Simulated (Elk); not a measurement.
Converging the k-point mesh: Ba (Im-3m, 1 atom in the cell)

```
CELL_PARAMETERS angstrom
     -2.49745     2.49745     2.49745
      2.49745    -2.49745     2.49745
      2.49745     2.49745    -2.49745
ATOMIC_POSITIONS crystal
  Ba 0.00000 0.00000 0.00000
```

Method of the run: PBE, all-electron FP-LAPW, Elk's shipped species files, APW+lo basis with extra local orbitals in Elk 10.2.4.

Base settings: xctype = 20; rgkmax = 8; stype = 3; swidth = 0.00367493 Ha; ngridk = 9 9 9; gmaxvr = 14 1/bohr; nxlo = 2; lorbcnd = true; lmaxi = 2.

The second cell is the first with its lattice scaled by 0.98.

Only quantities that move along the ladder and can be compared are tabulated.

Core times come from one kind of shared machine, to one figure; runs under 30 s give none. Load on the machine scatters them by as much as neighbouring steps differ (20 20 20 shows a higher time than 22 22 22), so they don't show how cost grows with the mesh.

The starting cell has typed, rounded lattice constants, without a prior relaxation at this level. Its lattice was rescaled by up to half a per cent. Values depend on the basis (sphere radii, cutoffs, local orbitals), which need not be converged.

Steps (ngridk): 2 2 2; 3 3 3; 4 4 4; 5 5 5; 6 6 6; 7 7 7; 8 8 8; 9 9 9; 10 10 10; 11 11 11; 12 12 12; 13 13 13; 16 16 16; 18 18 18; 20 20 20; 22 22 22; 25 25 25; 27 27 27; 30 30 30.

Question: What is the coarsest ngridk that holds the energy of the compressed cell less the first within 1 meV/atom of the last step, with all finer ones?

Answer: 7 7 7; the step before is off by 1.4 meV/atom.

Question: What is the coarsest ngridk that holds the free energy within 2 meV/atom of the last step, with all finer ones?

Answer: 7 7 7; the step before is off by 3.1 meV/atom.

| ngridk | free energy less the last step's (meV/atom) | energy of the compressed cell less the first (meV/atom) | core time / last (rough) |
|---|---|---|---|
| 2 2 2 | -651.88 | -97.99 | – |
| 3 3 3 | 67.39 | -4.54 | – |
| 4 4 4 | 9.67 | 18.13 | – |
| 5 5 5 | -6.13 | 9.46 | – |
| 6 6 6 | 3.07 | 13.13 | – |
| 7 7 7 | 1.40 | 11.89 | – |
| 8 8 8 | -1.71 | 11.32 | – |
| 9 9 9 | 0.37 | 11.72 | – |
| 10 10 10 | 0.27 | 11.69 | – |
| 11 11 11 | -0.21 | 11.82 | – |
| 12 12 12 | 0.04 | 11.62 | – |
| 13 13 13 | -0.01 | 11.76 | – |
| 16 16 16 | 0.01 | 11.74 | 0.4 |
| 18 18 18 | 0.01 | 11.70 | – |
| 20 20 20 | 0.03 | 11.67 | 0.7 |
| 22 22 22 | -0.07 | 11.79 | 0.5 |
| 25 25 25 | -0.03 | 11.76 | 0.6 |
| 27 27 27 | -0.03 | 11.78 | 1 |
| 30 30 30 | 0.00 | 11.77 | 1 |

The energy difference between the two cells stays within 1 meV/atom of the last step's from 7 7 7 on, the total only from 9 9 9 on: much of the error is common to both cells and cancels.
